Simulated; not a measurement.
## A computed series for CdGa2Te4: response to strain

Start from CdGa$_{2}$Te$_{4}$ (space group I-4, No. 82).

```
CELL_PARAMETERS angstrom
     -3.05243     3.05243     5.89397
      3.05243    -3.05243     5.89397
      3.05243     3.05243    -5.89397
ATOMIC_POSITIONS crystal
  Cd 0.00000 0.00000 0.00000
  Ga 0.75000 0.25000 0.50000
  Ga 0.50000 0.50000 0.00000
  Te 0.38648 0.41911 0.52605
  Te 0.58089 0.10694 0.96737
  Te 0.89306 0.86043 0.47395
  Te 0.13957 0.61352 0.03263
```

Cartesian axes are those of the cell as printed.

Strains are applied to the cell and any free atomic positions relax; under biaxial strain the out-of-plane vector relaxes too.

All numbers come from PBEsol (plane waves to 420 eV, PAW, without spin-orbit coupling).

Notes on the quantities. energy relative to the base: free energy F.

```csv
"biaxial strain, plane normal [001], relaxed out of plane (%)",energy relative to the base (meV/atom)
-3,7.0
-2.25,3.8
-1.5,?
-0.75,0.4
0,0.0
```

Fit ΔE = Aε² + Bε³ (ε in %) to the rows shown and predict the withheld row.

Least squares on the printed values gives A = 0.671 and B = -0.035 meV/atom (largest residual 0.0 meV/atom); this predicts 1.6 meV/atom, and the run gives 1.6 meV/atom, in agreement.

No phonon test of stability was made.

The program is an electronic-structure code.
